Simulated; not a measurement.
Alloy series in Ta

Start from Ta in the bcc (W type) structure (space group Im-3m, No. 229; a = 3.320 Å).

The other end (x = 1) is Hf in the bcc (W type) structure (space group Im-3m, No. 229; a model cell): 22.30 Å³/atom, gap zero; this end may not be an ambient phase.

Hf replaces a fraction x of Ta; each row is one arrangement (x, atoms in the cell, starting space group or random), fully relaxed.

Method: PBE, spin-orbit coupling left out.

Notes on the quantities. mixing energy: to 0.01 eV only: unlike meshes or grids.

| case | shortest interatomic distance | mixing energy |
|---|---|---|
| base | 2.875 Å | – |
| x(Hf) = 0.25, 4 atoms, P4/mmm (arrangement A) | 2.843 Å | +0.03 eV/atom |
| x(Hf) = 0.25, 4 atoms, P4/mmm (arrangement B) | 2.917 Å | +0.07 eV/atom |
| x(Hf) = 0.25, 4 atoms, Immm | 2.833 Å | +0.05 eV/atom |
| x(Hf) = 0.5, 4 atoms, Fd-3m | 2.963 Å | +0.06 eV/atom |
| x(Hf) = 0.75, 4 atoms, P4/mmm | 3.033 Å | +0.05 eV/atom |
| x(Hf) = 0.75, 4 atoms, P2/m | 2.909 Å | 0.00 eV/atom |
| x(Hf) = 0.75, 4 atoms, Immm | ? | ? |

Q: Some entries are withheld; estimate them.

A: 
- x(Hf) = 0.75, 4 atoms, Immm, shortest interatomic distance: 3.107 Å
- x(Hf) = 0.75, 4 atoms, Immm, mixing energy: +0.02 eV/atom

These are small ordered cells, not random alloys; other orderings at the same x differ. No phonon test of stability was made. The final runs are not spin-polarised. An odd electron count without spin: HfTa3 and Hf3Ta. HfTa3, HfTa and Hf3Ta have a high density of states at the Fermi level and may be magnetic at this level. Under x(Hf) = 0.75, 4 atoms, Immm the cell changed shape so far that it is another structure. This is not the structure that Hf has at room temperature and ambient pressure.
